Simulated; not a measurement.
Start from PbTiO₃ (space group P4mm, No. 99; a = 3.839 Å, c = 4.781 Å).

Computed with DFT with PBE, PAW potentials and a 420 eV plane-wave cutoff, without spin-orbit coupling.

For the base:

```
Quantity                               Result
----------------------------  ---------------
Gap between the host's bands          1.97 eV
Gap character                 indirect, X → Z
```

Modification: 0.493 holes added to each cell, a density of 7.0×10^21 cm⁻³, with a uniform compensating background at fixed cell and a 300 K Fermi–Dirac width.

Question: What does the calculation give for the Fermi level from band edge, gap between the host's bands, largest internal atomic displacement and gap character after the change?

Answer: The Fermi level relative to the doped band's edge (positive inside the band; to 0.05 eV) is +0.70 eV; the gap between the host's bands stays 1.97 eV; the largest internal atomic displacement comes out as 0.016 Å; the gap character is still indirect, X → Z.

Charged cell with a jellium background: band edges are those of the host's band count, energies are not comparable with the neutral cell, and many-body gap narrowing is missing. Spin-orbit coupling, missing from the scalar runs, can matter with Pb. Stability against distortions was not tested. The final runs are not spin-polarised.
